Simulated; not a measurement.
## A computed series for BaTiO3: response to strain

The parent structure is BaTiO3 (space group Amm2, No. 38).

```yaml
crystal:
  lattice:
    - [3.97086, 0.00000, 0.00000]
    - [0.00000, 2.89202, 2.91784]
    - [0.00000, -2.89202, 2.91784]
  atoms:
    - { symbol: Ba, position: [0.00000, 0.00848, 0.00848] }
    - { symbol: Ti, position: [0.50000, 0.52477, 0.52477] }
    - { symbol: O, position: [0.50000, 0.97290, 0.48993] }
    - { symbol: O, position: [0.50000, 0.48993, 0.97290] }
    - { symbol: O, position: [0.00000, 0.48382, 0.48382] }
```

Cartesian axes are those of the cell as printed.

Strains are applied to the cell and any free atomic positions relax; under biaxial strain the out-of-plane vector relaxes too; under stress the whole cell relaxes.

Method: plane-wave PAW DFT at the PBE level (unnamed code 420 eV), no SOC, earlier PAW set.

Candidates:
(a) uniaxial strain ε_zz = +0.68 %
(b) uniaxial stress, 3 GPa tension along x
(c) tensor shear ε_yz = +1.00 %
(d) uniaxial strain ε_xx = +4.23 %
(e) biaxial strain +0.65 %, plane normal [001], relaxed out of plane

Before the change:

```
Item                  Result
-------------------  -------
Smallest direct gap  2.92 eV
```

### Question
Order them by smallest direct gap, lowest first.

### Answer
(b) uniaxial stress, 3 GPa tension along x (2.75 eV), (d) uniaxial strain ε_xx = +4.23 % (2.82 eV), (c) tensor shear ε_yz = +1.00 % (2.87 eV), (e) biaxial strain +0.65 %, plane normal [001], relaxed out of plane (2.94 eV), (a) uniaxial strain ε_zz = +0.68 % (2.97 eV)

Stability under load was not tested beyond the relaxation. All final runs are without spin polarisation. This is not the structure that BaTiO3 has at room temperature and ambient pressure.
